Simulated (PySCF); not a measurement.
PySCF 2.14.0, R2SCAN/def2-svp, df: Al2(mu-F)2(F)4 ([F][Al]([F])[F].[F][Al]([F])[F]), 8 atoms. The geometry is a generated start, not checked to be a minimum at this level.

```json
{
  "task": "energy and gradient",
  "method": "r2scan",
  "basis": "def2-svp",
  "two_electron_scheme": "density fitting",
  "mol.max_memory": "7000 MB",
  "mf.init_guess": "minao (default)",
  "mf.DIIS": "CDIIS (default)",
  "mf.diis_space": "8 (default)",
  "mf.conv_tol": "1e-09 (default)",
  "basis functions (reference run)": "120",
  "grid points (reference run)": "784632"
}
```

```xyz
8

Al     1.3524    -0.0085    -0.0031
Al    -1.3523     0.0084     0.0034
F      0.0025     1.1713     0.0010
F      2.0494     0.0060     1.4624
F      2.0295    -0.0110    -1.4778
F      0.0001    -1.1738     0.0068
F     -2.0405     0.0025     1.4725
F     -2.0413     0.0051    -1.4653
```
Charge 0, spin multiplicity 1.

The reference run has mf.grids.level = 8; it is not itself proven converged. One run each, on a shared machine, so no times are given.

Measured:

| setting | grid points | energy against the reference | difference in forces (largest component) |
|---|---|---|---|
| the reference | 784632 | — | — |
| mf.grids.level = 6 | 506232 | +0.0014 meV/atom | 2.9 meV/Å |
| mf.grids.level = 5 | 349368 | −0.0028 meV/atom | 3.8 meV/Å |
| mf.grids.level = 4 | 230400 | −0.054 meV/atom | 6.9 meV/Å |
| mf.grids.level = 3 (default) | 123936 | −0.016 meV/atom | 36 meV/Å |
| mf.grids.level = 2 | 93408 | +1.9 meV/atom | 18 meV/Å |
| mf.grids.level = 0 | 9768 | −260 meV/atom | 1600 meV/Å |

**Question.** Predict the row for mf.grids.level = 1.

**Answer.** grid points: 44504; energy against the reference: −8.1 meV/atom; difference in forces (largest component): 120 meV/Å. Total energies are compared; such shifts often cancel in part in energy differences. The gradients leave out the derivatives of the grid weights.
